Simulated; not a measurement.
**Worked sum: surface energy of the Ti2AlN(0001) slab, the mean of its two faces**

Consider the surface energy of the Ti2AlN(0001) slab, the mean of its two faces. Reaction: 4 Ti2AlN (P6₃/mmc) → cell A.

A: a slab of Ti2AlN (P6₃/mmc) cut along (0001), 16 atoms, hexagonal cell of 2.99 Å (7.8 Å²), symmetry P3m1, 25.0 Å thick under 16 Å of vacuum, in-plane vectors held at the crystal's; planes from bottom to top: (Al | Ti | N | Ti) × 4, its two faces unlike (dipole correction applied); all atoms within 0.5 Å of the crystal's sites, so no reconstruction; the host is a cell from a database of computed structures that this text hasn't matched to a measured one; spin state with PBE: run without spin.

Setting: static, neutral cells (PAW) whose structures rest at the PBE level. The program runs with its default PAW set. A dispersion term (D3(BJ), or D4 for r2SCAN) was computed beside these levels and is taken off wherever the name lacks it.

Total energies of the cells in eV, at zero smearing width. They compare only within one column; the weights balance every element.

```tsv
cell	atoms	weight	PBE
A: Ti2AlN(0001) slab	16	+1	-23700.01256
Ti2AlN (P6₃/mmc)	8	−2	-11851.07183
```

PBE: (-23700.01256) − 2 × (-11851.07183) = 2.1311 eV; dividing by 2 × 7.765 Å² and converting at 16.022 J/m² per eV/Å² gives 2.20 J/m².
